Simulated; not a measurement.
We consider wurtzite ZnTe (metastable phase), described by r²SCAN (plane waves, PAW).

Numerical settings: plane-wave cutoff 560 eV, 12×12×6 k mesh (along the axes of the cell as run), Fermi–Dirac smearing 0.01 eV, scalar-relativistic PAW data made under PBE.

Response to compression and expansion:

Shape and atoms are relaxed at each volume.

```json
[
 {"V (Å³/atom)": "27.440", "P (GPa)": "2.21", "direct gap at Γ (eV)": "2.036", "c (Å)": "7.011", "a (Å)": "4.252"},
 {"V (Å³/atom)": "28.012", "P (GPa)": "1.05", "direct gap at Γ (eV)": "1.928", "c (Å)": "7.058", "a (Å)": "4.282"},
 {"V (Å³/atom)": "28.584", "P (GPa)": "0.00", "direct gap at Γ (eV)": "1.827", "c (Å)": "7.101", "a (Å)": "4.312"},
 {"V (Å³/atom)": "29.156", "P (GPa)": "-0.93", "direct gap at Γ (eV)": "1.725", "c (Å)": "7.148", "a (Å)": "4.340"},
 {"V (Å³/atom)": "29.727", "P (GPa)": "-1.77", "direct gap at Γ (eV)": "1.632", "c (Å)": "7.190", "a (Å)": "4.370"}
]
```

A straight line through the gaps at Γ against ln V gives a volume deformation potential dE_g(Γ)/d ln V of -5.1 eV: the gap at Γ widens under compression.

Note: the bulk modulus comes from volumes at which shape and atoms were relaxed.

Spin–orbit coupling is not included; with these elements it can move the gap by several tenths of an eV or more.
